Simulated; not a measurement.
# AlAs with two functionals, uniaxial stress, 0.5 GPa compression along z

Start from AlAs in the zinc blende structure (space group F-43m, No. 216; a = 5.728 Å). Axes: x, y, z lie along the cube axes.

(Cell as relaxed with PBE.)

Levels (PAW, earlier PAW set): PBE (420 eV, scalar-relativistic without spin-orbit coupling); PBEsol (420 eV, scalar-relativistic without spin-orbit coupling).

Each level relaxes its own structure.

| base | PBE | PBEsol |
|---|---|---|
| volume per atom | 23.49 Å³ | 22.84 Å³ |
| lattice parameter a | 10.825 bohr | 10.723 bohr |
| band gap | 1.50 eV | 1.34 eV |

It is then changed as follows: uniaxial stress, 0.5 GPa compression along z; all other stress components relax to zero.

```tsv
quantity	PBE	PBEsol
hole mass	0.11 mₑ along z, 0.49 mₑ across (at Γ)	___
strain response (xx, yy, zz)	(+0.23, +0.23, −0.69) %	___
valence-band top at Γ (three highest levels, from the VBM)	0.00, -0.04, -0.04 eV	___
```

What does PBEsol give?


- hole mass, PBEsol: 0.11 mₑ along z, 0.47 mₑ across (at Γ)
- strain response (xx, yy, zz), PBEsol: (+0.24, +0.24, −0.70) %
- valence-band top at Γ (three highest levels, from the VBM), PBEsol: 0.00, -0.05, -0.05 eV

The two differ in detail. Neither level is exact; PBEsol is the comparison here, not a measurement.

Effective masses come from finite differences of ±0.01 Å⁻¹. Beyond what the load breaks, stability against distortions was not tested.
